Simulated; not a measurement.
System: cubic perovskite PbTiO₃ (cubic high-temperature phase). Method: PBEsol (PAW).

Settings: plane-wave cutoff 560 eV, 6×6×6 k mesh, perturbation theory, no spin polarisation, scalar-relativistic PAW data made under PBE.

Computed at the level's own relaxed cell.

```cif
data_O3PbTi
_chemical_formula_sum 'Ti1 Pb1 O3'
_space_group_name_H-M_alt 'Pm-3m'
_space_group_IT_number 221
_space_group_name_Hall '-P 4 2 3'
_cell_length_a 3.91937
_cell_length_b 3.91937
_cell_length_c 3.91937
_cell_angle_alpha 90.000
_cell_angle_beta 90.000
_cell_angle_gamma 90.000
loop_
_atom_site_label
_atom_site_type_symbol
_atom_site_symmetry_multiplicity
_atom_site_Wyckoff_symbol
_atom_site_fract_x
_atom_site_fract_y
_atom_site_fract_z
_atom_site_occupancy
Ti1 Ti 1 b 0.50000 0.50000 0.50000 1
Pb1 Pb 1 a 0.00000 0.00000 0.00000 1
O1 O 3 c 0.00000 0.50000 0.50000 1
```

Harmonic phonon frequencies (cm⁻¹; i marks an imaginary mode; at Γ without the LO shift):

```
q point                                               frequencies
-------  --------------------------------------------------------
Γ        158i 158i 158i 0 0 0 104 104 104 227 227 227 484 484 484
X         36 36 42 42 106 159 159 263 266 281 281 457 457 493 698
M         35i 31 31 44 73 226 226 301 301 410 413 413 432 470 762
R        70i 70i 70i 57 57 57 369 369 369 394 394 394 439 439 797
```

Imaginary modes appear, so the structure is dynamically unstable at this level.

Note: the run warned that the k mesh is coarse for the response to a field; the relaxation could not lower the start's symmetry, so the cell can be a saddle point above a distorted one; the run finds an imaginary mode (158i cm⁻¹), so the cell is a saddle point at this level.
